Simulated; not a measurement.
Results of revPBE (plane waves, PAW) for SiS₂ (Ibam, No. 72).

Settings: plane-wave cutoff 520 eV, 8×8×8 k mesh, Fermi–Dirac smearing 0.01 eV, scalar-relativistic PAW data made under PBE.

Cell (relaxed at this level):

```cif
data_S8Si4
_chemical_formula_sum 'Si4 S8'
_space_group_name_H-M_alt 'Ibam'
_space_group_IT_number 72
_space_group_name_Hall '-I 2 2c'
_cell_length_a 7.66639
_cell_length_b 13.36228
_cell_length_c 5.61854
_cell_angle_alpha 90.000
_cell_angle_beta 90.000
_cell_angle_gamma 90.000
loop_
_atom_site_label
_atom_site_type_symbol
_atom_site_symmetry_multiplicity
_atom_site_Wyckoff_symbol
_atom_site_fract_x
_atom_site_fract_y
_atom_site_fract_z
_atom_site_occupancy
Si1 Si 4 a 0.00000 0.00000 0.25000 1
S1 S 8 j 0.15097 0.08659 0.50000 1
```
(The calculation used a cell of 6 atoms; values per cell refer to that cell.)

What does this level give for the band gap, smallest direct gap on the k points sampled and direct gap at Γ?


band gap: 3.33 eV (indirect)
smallest direct gap on the k points sampled: 3.69 eV
direct gap at Γ: 3.91 eV

Note: the cell is over a tenth larger than the published one: the level's own overestimate first of all, though another phase or state, or a fault of the published cell, is possible; the cell has widely spaced layers and the level no dispersion term, so their spacing and the moduli can rest on weak binding.
